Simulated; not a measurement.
## BaO2 (I4/mmm, No. 139): equilibrium lattice constant a by level of theory

No measured value is used here.

```csv
level (code),value (Å)
LDA,3.734
PBE,3.835
PBEsol,3.774
PBE-D3(BJ),3.808
PBE-D4,3.810
HSE06,3.805
```

K meshes differ between the levels. The program's density-functional and Hartree–Fock values are scalar-relativistic unless marked +SOC, with PAW data made under PBE.

The program is an electronic-structure code.
